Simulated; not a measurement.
## A computed series for KZnF3: response to strain

Start from KZnF3 in the cubic perovskite structure (space group Pm-3m, No. 221).

```xyz
5
Lattice="4.1275 0.0000 0.0000 0.0000 4.1275 0.0000 0.0000 0.0000 4.1275" Properties=species:S:1:pos:R:3 pbc="T T T"
K      0.0000     0.0000     0.0000
Zn     2.0637     2.0637     2.0637
F      2.0637     0.0000     2.0637
F      0.0000     2.0637     2.0637
F      2.0637     2.0637     0.0000
```

Strains are applied to the cell and any free atomic positions relax.

Calculations: PBE, PAW, 420 eV (spin-orbit coupling left out).

Notes on the quantities. energy relative to the base: free energy F.

```tsv
variant	energy relative to the base	smallest direct gap	volume per atom	width of the top valence band
base	0 meV/atom	5.22 eV	14.06 Å³	1.51 eV
isotropic strain +0.60 %	+1.0 meV/atom	5.08 eV	14.32 Å³	1.42 eV
isotropic strain +1.20 %	+3.8 meV/atom	4.94 eV	14.58 Å³	1.33 eV
isotropic strain +1.80 %	(withheld)	(withheld)	14.84 Å³	(withheld)
isotropic strain +2.40 %	+15 meV/atom	4.68 eV	15.10 Å³	1.16 eV
isotropic strain +3.00 %	+22 meV/atom	4.55 eV	15.37 Å³	1.09 eV
```

Task: Some entries are withheld; estimate them.

Result: 
- isotropic strain +1.80 %, energy relative to the base: +8.3 meV/atom
- isotropic strain +1.80 %, smallest direct gap: 4.81 eV
- isotropic strain +1.80 %, width of the top valence band: 1.24 eV

No phonon test of stability was made. Many cubic perovskites are stable only at high temperature; tilts and polar distortions were not tested.
